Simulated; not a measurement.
## AlAs: element substitutions

The reference is AlAs in the zinc blende structure (space group F-43m, No. 216).

```yaml
crystal:
  lattice:
    - [0.00000, 2.86422, 2.86422]
    - [2.86422, 0.00000, 2.86422]
    - [2.86422, 2.86422, 0.00000]
  atoms:
    - { symbol: As, position: [0.75000, 0.75000, 0.75000] }
    - { symbol: Al, position: [0.00000, 0.00000, 0.00000] }
```

Each row replaces one element on all its sites; cell and atoms are relaxed.

Computed with PBE, PAW, 420 eV (spin-orbit coupling left out).

Candidates:
(a) Al → Mg
(b) Al → Nb
(c) Al → Si
(d) As → Ga

Before the change:

The volume per atom is 23.50 Å³.

Q: Order them by volume per atom, lowest first.

A: (c) Al → Si (23.53 Å³), (b) Al → Nb (24.58 Å³), (d) As → Ga (25.92 Å³), (a) Al → Mg (28.09 Å³)

Whether these cells are dynamically stable was not tested. As relaxed here, MgAs, NbAs, SiAs and AlGa are hypothetical phases, not in the database extracts checked. All final runs are without spin polarisation. An odd electron count without spin: MgAs and SiAs.
